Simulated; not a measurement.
## Pressure series in CdF2

The reference is CdF₂ in the fluorite structure (space group Fm-3m, No. 225; a = 5.4815 Å).

Cell and atoms are relaxed at each pressure.

Level of theory: plane-wave PAW DFT at the PBE level (unnamed code 420 eV), no spin-orbit coupling.

```csv
pressure (GPa),band gap (eV)
-2,2.83
-1,2.88
0,2.92
0.9,2.95
2.1,2.99
4.5,3.07
9,?
15,3.35
```

Fit E_g = E₀ + αP + βP² to the rows shown and predict the withheld row.

Least squares on the printed values gives E₀ = 2.91 eV, α = 37.9 meV/GPa, β = -0.59 meV/GPa² (largest residual 0.01 eV); this predicts 3.21 eV, and the run gives 3.20 eV, in agreement.

Load acts through the strain it causes; cell and atoms are relaxed under it. No phonon test of stability was made. Competing high-pressure phases were not computed.
